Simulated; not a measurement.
Base system: BaZrO₃ in the cubic perovskite structure (space group Pm-3m, No. 221; a = 4.2272 Å). Axes: x, y, z lie along the cube axes.

The values are results of PBE (PAW, no SOC), not measurements.

Base values:

```
Property                         Result
-----------------------------  --------
Shortest interatomic distance   2.114 Å
Pressure                       0.01 GPa
```

It is then changed as follows: biaxial strain +1.00 %, plane normal [111], relaxed out of plane (Cartesian); in-plane vectors clamped, the third vector and the atoms free.

Problem. What happens to the shortest interatomic distance?

Solution. The shortest interatomic distance goes up by 0.009 Å, from 2.114 Å to 2.123 Å.

Problem. Predict the new electron mass.

Solution. The electron mass amounts to 0.57 mₑ out of plane, 0.48 mₑ in plane (at Γ).

Problem. What happens to the ratio −ε⊥/ε∥?

Solution. The ratio −ε⊥/ε∥ amounts to 0.70.

Problem. Predict the new pressure.

Solution. The pressure (mean of the normal stresses, compression positive) falls by 1.872 GPa to -1.87 GPa.

Problem. How does this affect the energy relative to the base?

Solution. The energy grows by 2.6 meV/atom.

The levels and masses belong to the bands next to the band gap. Masses are band curvatures over ±0.01 Å⁻¹ around the edge. Stability against distortions was not tested.
